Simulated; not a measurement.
Start from AlAs in the zinc blende structure (space group F-43m, No. 216; a = 5.674 Å). Axes: x, y, z lie along the cube axes.

Calculations: plane-wave PAW DFT at the PBEsol level (unnamed code 420 eV), scalar-relativistic without spin-orbit coupling, earlier PAW set.

Before the change:

```
Property                            Result
---------------------  -------------------
Valence-band top at Γ  0.00, 0.00, 0.00 eV
Smallest direct gap                1.91 eV
```

Modification: a pure shear with ε_yz = ε_zy = 0.0210, atoms relaxed at fixed cell.

Q: What happens to the valence-band top at Γ?

A: The valence-band top at Γ (three highest levels, from the VBM) becomes 0.00, -0.20, -0.35 eV (base: 0.00, 0.00, 0.00 eV).

Q: What does the calculation give for the stress after the change?

A: The stress (xx, yy, zz, yz, xz, xy; compression positive) amounts to (-0.03, 0.06, 0.06, -2.16, 0.00, 0.00) GPa.

Q: Estimate the effect on the largest internal atomic displacement.

A: The largest internal atomic displacement comes out as 0.018 Å.

Q: How does this affect the smallest direct gap?

A: The smallest direct gap decreases by 0.24 eV to 1.67 eV.

The cells carry an imposed strain or load. No phonon test of stability was made.
